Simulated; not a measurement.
Start of a relaxation of TiB2 (0 0 1) on wurtzite AlN (0 0 1) (film strained to the substrate, started from cuts of the bulks and a machine-learned relaxation; slabs Al6N6 and Ti3B6), prepared with a machine-learned potential:

```xyz
21
Lattice="3.1303 0.0000 0.0471 1.5651 2.7109 0.0053 0.3793 -1.0736 25.0231" Properties=species:S:1:pos:R:3 pbc="T T T"
Al     1.9754     0.8652     1.5784
Al     3.4531     1.7641     4.1143
N      1.8989     0.8572     3.4850
N      3.5530     1.7662     1.0337
Al     1.8251     0.8676     6.5948
Al     3.3560     1.7889     9.1068
N      1.7990     0.8809     8.5004
N      3.4003     1.7678     6.0067
Al     1.7780     0.9144    11.5862
Al     3.3540     1.8662    14.1568
N      1.7846     0.9472    13.4948
N      3.3494     1.8128    11.0227
Ti     1.1885     0.7062    17.7443
B      2.7663    -0.2143    16.2511
B      2.7625     1.5917    16.2613
Ti     1.1085     0.7346    20.8653
B      2.7273    -0.1809    19.3780
B      2.7277     1.6237    19.3650
Ti     0.9908     0.7353    23.9103
B      2.6161    -0.1655    22.4901
B      2.6159     1.6418    22.4808
```

These are PBE (plane waves to 420 eV, PAW) values and carry that method's errors. No spin–orbit coupling; the runs are not spin-polarised. Its k-point mesh 11×11×1, Fermi–Dirac width 0.05 eV.

Held fixed: cell quantities a, b, gamma; free forces relaxed under 0.04 eV/Å.

### Question
What does it relax into, and how much energy is released?

### Answer
The energy falls by 0.314 eV, and the end has space group Cm. It is nearly trigonal: only a slight leftover shear of the stack lowers the symmetry to Cm.

```xyz
21
Lattice="3.1291 0.0002 0.0963 1.5642 2.7110 0.0477 0.7680 -0.9070 25.2854" Properties=species:S:1:pos:R:3 pbc="T T T"
Al     2.0926     0.9041     1.6443
Al     3.5776     1.8074     4.2068
N      2.0322     0.9037     3.5446
N      3.6755     1.8079     1.1004
Al     1.9337     0.9032     6.6747
Al     3.4186     1.8064     9.2382
N      1.8734     0.9027     8.5730
N      3.5174     1.8069     6.1055
Al     1.7747     0.9021    11.7054
Al     3.2593     1.8052    14.2786
N      1.7143     0.9016    13.6029
N      3.3584     1.8058    11.1366
Ti     1.5742     0.9009    18.0082
B      3.1867    -0.0028    16.5042
B      3.1862     1.8044    16.5122
Ti     1.4751     0.9008    21.1785
B      3.0895    -0.0028    19.6347
B      3.0891     1.8046    19.6404
Ti     1.3782     0.9008    24.2880
B      2.9901    -0.0029    22.8136
B      2.9898     1.8044    22.8170
```
